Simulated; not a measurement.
Start of a relaxation of (GaSb)7/(InAs)1 zinc blende (001) superlattice on InP:

```
CELL_PARAMETERS angstrom
      4.21475     0.00000     0.00000
      0.00000     4.21475     0.00000
      0.00000     0.00000    25.56425
ATOMIC_POSITIONS crystal
  Ga 0.00000 0.00000 0.00000
  Sb 0.50000 0.00000 0.06256
  Ga 0.50000 0.50000 0.12512
  Sb 0.00000 0.50000 0.18769
  Ga 0.00000 0.00000 0.25025
  Sb 0.50000 0.00000 0.31281
  Ga 0.50000 0.50000 0.37537
  Sb 0.00000 0.50000 0.43794
  Ga 0.00000 0.00000 0.50050
  Sb 0.50000 0.00000 0.56306
  Ga 0.50000 0.50000 0.62562
  Sb 0.00000 0.50000 0.68819
  Ga 0.00000 0.00000 0.75075
  Sb 0.50000 0.00000 0.81331
  In 0.50000 0.50000 0.87562
  As 0.00000 0.50000 0.93769
```

Method: PBE (plane waves to 420 eV, PAW). No spin–orbit coupling. Its k-point mesh 7×7×2, Fermi–Dirac width 0.01 eV.

Held fixed: cell quantities a, b, angles; free forces relaxed under 0.02 eV/Å.

Problem. What does it relax into, and how much energy is released?

Solution. The energy falls by 0.298 eV, and the end has space group Pmm2, which the start had and the run cannot lower.

```
CELL_PARAMETERS angstrom
      4.21475     0.00000     0.00000
      0.00000     4.21475     0.00000
      0.00000     0.00000    25.69457
ATOMIC_POSITIONS crystal
  Ga 0.00000 0.00000 0.99971
  Sb 0.50000 0.00000 0.06227
  Ga 0.50000 0.50000 0.12457
  Sb 0.00000 0.50000 0.18702
  Ga 0.00000 0.00000 0.24946
  Sb 0.50000 0.00000 0.31189
  Ga 0.50000 0.50000 0.37436
  Sb 0.00000 0.50000 0.43678
  Ga 0.00000 0.00000 0.49927
  Sb 0.50000 0.00000 0.56168
  Ga 0.50000 0.50000 0.62419
  Sb 0.00000 0.50000 0.68660
  Ga 0.00000 0.00000 0.74921
  Sb 0.50000 0.00000 0.81106
  In 0.50000 0.50000 0.88276
  As 0.00000 0.50000 0.94566
```
